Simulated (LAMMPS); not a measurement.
Simulation of a melt made from Cu (fcc) with 25 % of Cu sites Ni, 4000 atoms, at 1670 K and 0 GPa, brought to that temperature within a few picoseconds.

Model: classical MD, pair style eam, the elements' _smf7.eam files (smf7), run in LAMMPS.

Q: What does the simulation give for the most common Ni-Cu-Ni angle, the mean frequency of the velocity spectrum, the most common Cu-Cu-Ni angle, the coordination number of Cu by Cu, the first peak of g(r), Cu-Ni?

A: most common Ni-Cu-Ni angle: in the 3° bin centred on 55.5° (mean of all 93°); mean frequency of the velocity spectrum: 4.4 THz; most common Cu-Cu-Ni angle: in the 3° bin centred on 55.5° (mean of all 96°); coordination number of Cu by Cu: 10.0 (counted to 3.58 Å); first peak of g(r), Cu-Ni: 2.49 Å, height 2.6.

Caution: a run this short can hold a crystal over, or a liquid under, the potential's melting point.
